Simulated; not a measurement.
```
Rh
1.0
    2.70960     0.00000     0.00000
   -1.35480     2.34658     0.00000
    0.00000     0.00000    26.55270
Rh
12
Direct
  0.00000   0.00000   0.00000
  0.33333   0.66667   0.08350
  0.66667   0.33333   0.16661
  0.00000   0.00000   0.25000
  0.33333   0.66667   0.33339
  0.66667   0.33333   0.41650
  0.00000   0.00000   0.50000
  0.66667   0.33333   0.58350
  0.33333   0.66667   0.66661
  0.00000   0.00000   0.75000
  0.66667   0.33333   0.83339
  0.33333   0.66667   0.91650
```

Computed with PBE (plane waves to 420 eV, PAW). Scalar-relativistic, without spin–orbit coupling. Its k-point mesh 27×27×4, Fermi–Dirac width 0.1 eV.

This stack holds a planar fault. Which, and at what energy?

2 × twin boundary in 3C of Rh, layers hccccchccccc; about 100 mJ/m² each.
